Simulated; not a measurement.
# Cs2AgBiBr6, response to strain

Consider Cs$_{2}$AgBiBr$_{6}$ (space group Fm-3m, No. 225).

```
Cs2AgBiBr6
1.0
    0.00000     5.49816     5.49816
    5.49816     0.00000     5.49816
    5.49816     5.49816     0.00000
Bi Ag Cs Br
1 1 2 6
Direct
  0.00000   0.00000   0.00000
  0.50000   0.50000   0.50000
  0.25000   0.25000   0.25000
  0.75000   0.75000   0.75000
  0.25545   0.74455   0.25545
  0.25545   0.74455   0.74455
  0.74455   0.25545   0.74455
  0.74455   0.25545   0.25545
  0.25545   0.25545   0.74455
  0.74455   0.74455   0.25545
```

Strains are applied to the cell and any free atomic positions relax.

Level of theory: LDA, PAW, 420 eV (scalar-relativistic without spin-orbit coupling).

Candidates:
(a) isotropic strain +2.25 %
(b) isotropic strain +0.75 %
(c) isotropic strain +3.00 %
(d) isotropic strain +1.50 %

Notes on the quantities. energy relative to the base: free energy F.

Order them by energy relative to the base, highest first.

(c) isotropic strain +3.00 % (+24 meV/atom), (a) isotropic strain +2.25 % (+14 meV/atom), (d) isotropic strain +1.50 % (+6.6 meV/atom), (b) isotropic strain +0.75 % (+1.7 meV/atom)

Stability against distortions was not tested.
